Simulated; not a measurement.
A structure of Ni 3C slid on a slip plane (started ferromagnetic) off equilibrium:

```xyz
9
Lattice="2.4880 0.0000 0.0000 -1.2440 2.1547 0.0000 0.0000 0.2873 18.2833" Properties=species:S:1:pos:R:3 pbc="T T T"
Ni     0.0000     0.0000     0.0000
Ni     0.0000     1.4365     2.0315
Ni     0.0000     2.8730     4.0630
Ni     0.0000     0.0000     6.0944
Ni     0.0000     1.4365     8.1259
Ni     0.0000     2.8730    10.1574
Ni     0.0000     0.0000    12.1889
Ni     0.0000     1.4365    14.2204
Ni     0.0000     2.8729    16.2518
```
Starting moments (μB, in the order of the record's atoms Ni Ni Ni Ni Ni Ni Ni Ni Ni): 0.7 0.7 0.7 0.7 0.7 0.7 0.7 0.7 0.7.

Computed with PBE (plane waves to 420 eV, PAW). Scalar-relativistic, without spin–orbit coupling. Its k-point mesh 21×21×3, Fermi–Dirac width 0.05 eV.

Task: What forces act on the atoms (eV/Å, in the order given)?

Result: 
```
atom     Fx      Fy      Fz
----  -----  ------  ------
Ni1   0.000  -0.200   0.123
Ni2   0.000   0.001   0.006
Ni3   0.000  -0.009  -0.001
Ni4   0.000  -0.002   0.000
Ni5   0.000   0.000   0.000
Ni6   0.000   0.002   0.000
Ni7   0.000   0.009   0.001
Ni8   0.000  -0.001  -0.006
Ni9   0.000   0.200  -0.123
```
